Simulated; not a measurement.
Consider SiO$_{2}$ in the rutile structure (space group P4_2/mnm, No. 136; a = 4.236 Å, c = 2.690 Å).

The other end (x = 1) is SiC$_{2}$ in the rutile structure (space group P4_2/mnm, No. 136; a hypothetical phase, not in the database extracts checked): 10.15 Å³/atom, gap zero; this end may not be an ambient phase.

Calculations: DFT with PBE, PAW potentials and a 420 eV plane-wave cutoff, scalar-relativistic without spin-orbit coupling.

For the base:

```
Item               Value
---------------  -------
Band gap         5.04 eV
Volume per atom  8.05 Å³
```

One thing is altered: a fraction x = 0.375 of the O sites is given to C, ordered in a cell of 12 atoms (starting symmetry Pm) and fully relaxed.

Starting cell:

```xyz
12
Lattice="0.0000 0.0000 -2.7755 -4.3701 0.0000 0.0000 0.0000 8.7402 0.0000" Properties=species:S:1:pos:R:3 pbc="T T T"
Si    -2.1850     2.1850    -1.3878
Si    -2.1850     6.5551    -1.3878
Si     0.0000     0.0000     0.0000
Si     0.0000     4.3701     0.0000
C     -0.8435     3.5266    -1.3878
O     -0.8435     7.8967    -1.3878
C     -3.0285     3.0285     0.0000
O     -3.0285     7.3986     0.0000
O     -1.3415     1.3415     0.0000
C     -1.3415     5.7116     0.0000
O     -3.5266     0.8435    -1.3878
O     -3.5266     5.2136    -1.3878
```

**Question.** Predict the new band gap, mixing energy and volume per atom.

**Answer.** The band gap becomes zero (base: 5.04 eV); the mixing energy amounts to -0.27 eV/atom (to 0.01 eV only: unlike meshes or grids) (against an end that may be hypothetical); the volume per atom increases by 1.57 Å³ to 9.62 Å³.

Each cell is one ordered arrangement of few atoms, which overstates ordering effects compared with a random alloy. On relaxation the mixed cell leaves the rutile structure: its Si atoms end with three to six close neighbours instead of six each. The negative mixing energy includes this reconstruction and doesn't show that C mixes favourably on the rutile lattice. No phonon test of stability was made. The final runs are not spin-polarised. The zero or small gap of Si4C3O5 can change with the level of theory.
